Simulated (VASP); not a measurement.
GaP: stress against strain

GaP (zinc blende, F-43m, 20.180 Å³/atom and stress up to 0.24 GPa in the relaxed cell, cube axes along x, y and z) under a strain ε along a cube axis (axis z), the other axes held. r2SCAN in VASP (plane waves, PAW), 480 eV, 10×10×10 Γ-centred mesh, Gaussian smearing 0.05 eV; ions are relaxed, or left where forces stay under 0.02 eV/Å, within the symmetry of each cell. Stress is positive for a compressed cell.

Here s stands for strain and y for stress zz.

| strain (%) | stress zz (GPa) |
|---|---|
| -3.00 | ? |
| -1.50 | 2.43 |
| -1.00 | 1.70 |
| -0.50 | 0.97 |
| 0.00 | 0.24 |
| 0.50 | -0.50 |
| 1.00 | -1.22 |
| 1.50 | -1.91 |

Fit y of the 7 rows that show it with a straight line. Means: s 0, y 0.244. About the means, the sum of products is -10.165 and the sum of squares of s is 7.0000; the slope is their ratio. Least squares gives y = 0.244 - 1.4521·s. Residuals (row less fit): 0.008, 0.004, 0.000, -0.004, -0.018, -0.012, 0.024; standard error 0.015 (degrees of freedom: 5). The slope gives the elastic constant C11 = 145.2 ± 0.6 GPa (± standard error of the fit, which holds the terms cut off).

Q: Predict the withheld y at s = -3.00 from the fit, and compare with the calculation.

A: y = 0.244 - 1.4521 × (-3.0) = 4.600 GPa. The calculation gives 4.65 GPa, 0.050 GPa above the prediction (0.8 % of the range of y in the table). The row lies outside the fitted rows, so this is an extrapolation. From the scatter of the fitted rows alone, a prediction at this place has a standard error of 0.024 GPa, so the miss is 2.1 times that.

A polynomial of degree 2 through the 12 other runs of the series gives 4.69 there. Rows are the converged runs of the series near zero and its far end, less any whose ions stayed unrelaxed beside relaxed ones; series whose fitted rows scatter by over a few per cent of the range, as at a crossing or softening among them, aren't shown in this form. Most that stay on the fit to the last digits aren't either.
